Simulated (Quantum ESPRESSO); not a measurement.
Quantum ESPRESSO run on BiBr3 (C2/m, 8 atoms in the cell): self-consistent single point.

Computed with PBEsol, PseudoDojo standard norm-conserving (PBESOL) pseudopotentials (plane waves; Quantum ESPRESSO 7.5).

The change in words: lattice scaled by 1.03; ecutwfc: 70 Ry → 42 Ry. Reference geometry:
```yaml
crystal:
  lattice:
    - [3.63466, -6.27518, 0.00000]
    - [3.63466, 6.27518, 0.00000]
    - [-2.45967, 0.00000, 6.59132]
  atoms:
    - { symbol: Bi, position: [0.83326, 0.16674, 0.00000] }
    - { symbol: Bi, position: [0.16674, 0.83326, 0.00000] }
    - { symbol: Br, position: [0.41547, 0.06665, 0.75042] }
    - { symbol: Br, position: [0.58453, 0.93335, 0.24958] }
    - { symbol: Br, position: [0.93335, 0.58453, 0.24958] }
    - { symbol: Br, position: [0.06665, 0.41547, 0.75042] }
    - { symbol: Br, position: [0.76474, 0.76474, 0.74854] }
    - { symbol: Br, position: [0.23526, 0.23526, 0.25146] }
```

Reference input (self-consistent single point, DFT, PBEsol, plane waves, PseudoDojo standard norm-conserving (PBESOL) pseudopotentials): ecutwfc = 70 Ry; occupations = fixed; potentials = {Bi: Bi.upf, Br: Br.upf}; K_POINTS = automatic 2 2 2 0 0 0; nbnd = 44; conv_thr = 1e-10 Ry; mixing_beta = 0.4. This run's input differs from it in these lines:

```diff
@@ -11,3 +11,3 @@
   ntyp = 2
-  ecutwfc = 70
+  ecutwfc = 42
   occupations = 'fixed'
@@ -23,10 +23,10 @@
 ATOMIC_POSITIONS angstrom
-Bi    3.63466000   -4.18253297    0.00000000
-Bi    3.63466000    4.18253297    0.00000000
-Br   -0.09344553   -2.18890829    4.94625610
-Br    4.90309253    2.18890829    1.64506090
-Br    4.90309253   -2.18890829    1.64506090
-Br   -0.09344553    2.18890829    4.94625610
-Br    3.71797615    0.00000000    4.93386443
-Br    1.09167085    0.00000000    1.65745257
+Bi    3.74370000   -4.30800870    0.00000000
+Bi    3.74370000    4.30800870    0.00000000
+Br   -0.09624866   -2.25457540    5.09464415
+Br    5.05018566    2.25457540    1.69441285
+Br    5.05018566   -2.25457540    1.69441285
+Br   -0.09624866    2.25457540    5.09464415
+Br    3.82951588    0.00000000    5.08188073
+Br    1.12442112    0.00000000    1.70717627
 K_POINTS automatic
@@ -34,5 +34,5 @@
 CELL_PARAMETERS angstrom
-   3.63466000    -6.27518000     0.00000000
-   3.63466000     6.27518000     0.00000000
-  -2.45967300     0.00000000     6.59131700
+   3.74370000    -6.46343500     0.00000000
+   3.74370000     6.46343500     0.00000000
+  -2.53346300     0.00000000     6.78905700
```

The program printed (abridged):

```
     Self-consistent Calculation

     iteration #  1     ecut=    42.00 Ry     beta= 0.40

     Threshold (ethr) on eigenvalues was too large:
     Diagonalizing with lowered threshold

     total energy              =    -515.40685378 Ry
     estimated scf accuracy    <       0.49774598 Ry

     iteration #  2     ecut=    42.00 Ry     beta= 0.40

     total energy              =    -515.52512249 Ry
     estimated scf accuracy    <       0.07561397 Ry

     iteration #  3     ecut=    42.00 Ry     beta= 0.40

     total energy              =    -515.53533424 Ry
     estimated scf accuracy    <       0.00820614 Ry

   [... 7 blocks of this kind left out ...]

     iteration # 11     ecut=    42.00 Ry     beta= 0.40

     total energy              =    -515.53620589 Ry
     estimated scf accuracy    <          4.1E-10 Ry

     iteration # 12     ecut=    42.00 Ry     beta= 0.40
     End of self-consistent calculation

     highest occupied, lowest unoccupied level (ev):     1.0557    3.6854

!    total energy              =    -515.53620589 Ry
     estimated scf accuracy    <          3.1E-11 Ry

     convergence has been achieved in  12 iterations

     Forces acting on atoms (cartesian axes, Ry/au):

     atom    1 type  1   force =     0.00000000    0.00001441    0.00000000
     atom    2 type  1   force =     0.00000000   -0.00001441    0.00000000
     atom    3 type  2   force =    -0.00751008   -0.01291416    0.02078155
     atom    4 type  2   force =     0.00751008    0.01291416   -0.02078155
     atom    5 type  2   force =     0.00751008   -0.01291416   -0.02078155
     atom    6 type  2   force =    -0.00751008    0.01291416    0.02078155
   [... lines left out ...]

     Total force =     0.063133     Total SCF correction =     0.000014

          total   stress  (Ry/bohr**3)                   (kbar)     P=     -109.63
  -0.00075177   0.00000000   0.00000360         -110.59        0.00        0.53
   0.00000000  -0.00075261   0.00000000            0.00     -110.71        0.00
   0.00000360   0.00000000  -0.00073129            0.53        0.00     -107.58

   JOB DONE.
```

The run converged in 12 iterations. Against the reference run the free energy rises by 344 meV/atom, the pressure goes from -0.53 to -10.96 GPa, the largest force goes from 0.139 to 0.672 eV/Å and the gap on the mesh goes from 2.716 to 2.630 eV. These differences mix the strain with the basis-set error of the lower cutoff: the energy rise is not a strain energy, and the pressure at 42 Ry includes Pulay stress, which makes it too negative.

The starting cell comes from a database of computed structures (which also holds hypothetical and non-ambient phases and stackings), without a prior relaxation at this level. For this run, on top of that: lattice scaled by 1.03. Spin-orbit coupling is off.

Cost on one core of a shared machine: roughly 70 s.
